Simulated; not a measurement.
## Ag2O, pressure series

The parent structure is Ag$_{2}$O (space group Pn-3m, No. 224; a = 4.7067 Å).

Cell and atoms are relaxed at each pressure.

Method: PBEsol, without spin-orbit coupling.

Notes on the quantities. enthalpy: H = E + PV relative to the base's energy.

```csv
variant,lattice parameter a,enthalpy
base,4.707 Å,–
pressure −2 GPa,(withheld),-0.22 eV/atom
pressure −1 GPa,4.725 Å,-0.11 eV/atom
pressure 0.9 GPa,(withheld),+0.10 eV/atom
pressure 2.1 GPa,4.671 Å,+0.23 eV/atom
pressure 9 GPa,(withheld),+0.93 eV/atom
pressure 15 GPa,4.516 Å,+1.52 eV/atom
pressure 22.5 GPa,(withheld),+2.22 eV/atom
pressure 30 GPa,4.399 Å,+2.90 eV/atom
```

Complete the table.


- pressure −2 GPa, lattice parameter a: 4.745 Å
- pressure 0.9 GPa, lattice parameter a: 4.691 Å
- pressure 9 GPa, lattice parameter a: 4.579 Å
- pressure 22.5 GPa, lattice parameter a: 4.452 Å

The mesh was chosen for an insulator and is coarse for the gapless case. Load acts through the strain it causes; cell and atoms are relaxed under it. Whether these cells are dynamically stable was not tested. Competing high-pressure phases were not computed. No Hubbard U is applied, and correlation can decide whether such a compound is a metal. The final runs are not spin-polarised.
